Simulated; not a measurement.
Take Os in the hcp (Mg type) structure (space group P6_3/mmc, No. 194; a = 2.729 Å, c = 4.306 Å) as the base.

The other end (x = 1) is Fe in the hcp (Mg type) structure (space group P6_3/mmc, No. 194; non-magnetic; a model cell, its experimental status unchecked): 9.81 Å³/atom, gap zero; this end may not be an ambient phase.

The values are results of DFT with PBEsol, PAW potentials and a 420 eV plane-wave cutoff, no spin-orbit coupling, not measurements.

Before the change:

- Volume per atom: 13.89 Å³

Modification: a fraction x = 0.25 of the Os sites is given to Fe, ordered in a cell of 8 atoms (starting symmetry C2) and fully relaxed.

Tabulated Pauling electronegativity and covalent radius: Os 2.20, 1.44 Å; Fe 1.83, 1.32 Å.

Starting cell:

```xyz
8
Lattice="0.0000 4.6089 0.0000 -1.3305 -2.3044 4.1984 5.3219 0.0000 0.0000" Properties=species:S:1:pos:R:3 pbc="T T T"
Fe     0.0000     1.5363     3.1488
Os     2.6609     1.5363     3.1488
Os     1.3305    -0.7681     3.1488
Fe     3.9914    -0.7681     3.1488
Os     1.3305     0.7681     1.0496
Os     3.9914     0.7681     1.0496
Os     2.6609     3.0726     1.0496
Os     0.0000     3.0726     1.0496
```

Q: What does the calculation give for the volume per atom and mixing energy after the change?

A: The volume per atom falls by 0.86 Å³, from 13.89 Å³ to 13.03 Å³; the mixing energy comes out as +0.04 eV/atom (to 0.01 eV only: unlike meshes or grids) (against an end that may be hypothetical).

Each cell is one ordered arrangement of few atoms, which overstates ordering effects compared with a random alloy. No phonon test of stability was made. Seeded moments were not kept for x(Fe) = 0.25, 8 atoms, C2 and Os → Fe. All final runs are without spin polarisation. This is not the structure that Fe has at room temperature and ambient pressure.
